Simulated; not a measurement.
A computed series for Ag: response to strain

Base system: Ag in the fcc (Cu type) structure (space group Fm-3m, No. 225; relaxed with 0.1 eV smearing).

```yaml
crystal:
  lattice:
    - [0.00000, 2.07416, 2.07416]
    - [2.07416, 0.00000, 2.07416]
    - [2.07416, 2.07416, 0.00000]
  atoms:
    - { symbol: Ag, position: [0.00000, 0.00000, 0.00000] }
```

Cartesian axes are those of the cell as printed.

Strains are applied to the cell and any free atomic positions relax; under biaxial strain the out-of-plane vector relaxes too.

Computed with PBE, PAW, 420 eV (no spin-orbit coupling).

Notes on the quantities. energy relative to the base: free energy F; pressure: mean of the normal stresses, compression positive.

```csv
case,energy relative to the base,pressure,shortest interatomic distance,space group
base,0 meV/atom,0.0 GPa,2.933 Å,Fm-3m (No. 225)
"biaxial strain −0.84 %, plane normal [001], relaxed out of plane",+0.6 meV/atom,[?],2.909 Å,I4/mmm (No. 139)
"biaxial strain +1.25 %, plane normal [001], relaxed out of plane",+1.1 meV/atom,-0.5 GPa,2.925 Å,I4/mmm (No. 139)
"biaxial strain +1.56 %, plane normal [110], relaxed out of plane",+3.5 meV/atom,-1.3 GPa,2.890 Å,Immm (No. 71)
isotropic strain −4.58 %,[?],19.2 GPa,2.799 Å,Fm-3m (No. 225)
isotropic strain +3.79 %,[?],-7.3 GPa,3.044 Å,Fm-3m (No. 225)
uniaxial strain ε_xx = −5.27 %,+19 meV/atom,5.8 GPa,2.857 Å,I4/mmm (No. 139)
uniaxial strain ε_zz = −4.96 %,+17 meV/atom,5.4 GPa,2.861 Å,I4/mmm (No. 139)
uniaxial strain ε_zz = −1.80 %,+2.1 meV/atom,1.7 GPa,2.907 Å,I4/mmm (No. 139)
uniaxial strain ε_zz = +0.14 %,0.0 meV/atom,-0.1 GPa,2.933 Å,I4/mmm (No. 139)
```

Task: What belongs in the blanks?

Result: 
- biaxial strain −0.84 %, plane normal [001], relaxed out of plane, pressure: 0.4 GPa
- isotropic strain −4.58 %, energy relative to the base: +120 meV/atom
- isotropic strain +3.79 %, energy relative to the base: +55 meV/atom

A biaxial case was relaxed in a doubled cell and then solved in the primitive one. Stability against distortions was not tested.
